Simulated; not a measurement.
**ZrSiO₄ (I4₁/amd, No. 141)**

All values below come from PBE (plane waves, PAW).

Settings: plane-wave cutoff 520 eV, 8×8×8 k mesh, perturbation theory, scalar-relativistic PAW data made under PBE.

Cell (relaxed at this level):

ZrO$_{4}$Si is modelled in the tetragonal space group I4₁/amd, origin choice 1 (No. 141), Pearson symbol tI24. Lattice parameters: a = 6.6778 Å, b = 6.6778 Å, c = 6.0238 Å, α = 90.00°, β = 90.00°, γ = 90.00°. Zr on 4a sees 4 O at 2.153 Å and 4 O at 2.283 Å. Si on 4b is coordinated by 4 O at 1.639 Å (tetrahedral). O on 16h sees 1 Si at 1.639 Å and 1 Zr at 2.153 Å and 1 Zr at 2.283 Å. (Neighbours: up to the widest gap in distance over summed covalent radii, below 1.35, at either atom; cation-cation and far metal-metal contacts left out.)
(The calculation used a cell of 12 atoms; values per cell refer to that cell.)

For ZrSiO₄ (I4₁/amd, No. 141), the high-frequency dielectric constant (mean over three axes) is 4.17. The static dielectric constant (mean over three axes) comes out as 13.6.
